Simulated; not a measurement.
Effect of 2 layers on MoS2

The reference is MoS2 in the 2H-MoS2 type structure (space group P6_3/mmc, No. 194; a = 3.1494 Å, c = 12.0915 Å; layered, stacked along the Cartesian z axis).

It is then changed as follows: a free-standing slab of 2 layers (6 atoms, 3 a layer) is cut normal to the stacking axis, with 15 Å of vacuum and the in-plane cell relaxed.

Method: PBE-D3(BJ) (PAW; 420 eV plane waves; spin-orbit coupling left out), earlier PAW set. Settings: 12×12×1 k-points, 0.05 eV Fermi–Dirac smearing, for the changed cell.

Layer's space group (with vacuum): P-3m1 (No. 164)
Shortest interatomic distance: 2.401 Å (base 2.400 Å)
Band gap: 1.21 eV (base 0.78 eV)
Gap character: indirect, Γ → K–Γ (47 % along)
Smallest direct gap: 1.74 eV (base 1.70 eV)
Hole mass (in plane): 0.99 mₑ (at Γ)
Valence-band top at Γ (three highest levels, from the VBM): 0.00, -0.76, -1.78 eV (base 0.00, -1.11, -1.28 eV)
Excess energy per area of both faces (slab less bulk energy over the cell's area: twice a surface energy): 0.55 J/m²
Thickness between the outermost nuclei: 9.20 Å
In-plane lattice parameter a: 3.152 Å (base 3.149 Å)

Final structure:

```xyz
6
Lattice="3.1517 0.0000 0.0000 1.5758 2.7294 0.0000 0.0000 0.0000 24.1774" Properties=species:S:1:pos:R:3 pbc="T T T"
S      3.1517     1.8196     7.4905
Mo     1.5758     0.9098     9.0576
S      3.1517     1.8196    10.6234
S      1.5758     0.9098    13.5539
Mo     3.1517     1.8196    15.1198
S      1.5758     0.9098    16.6869
```

The excess energy carries the mismatch between the slab's and the bulk's meshes. Masses are band curvatures over ±0.01 Å⁻¹ around the edge. Whether these cells are dynamically stable was not tested. k-point labels follow each cell's own Brillouin zone.
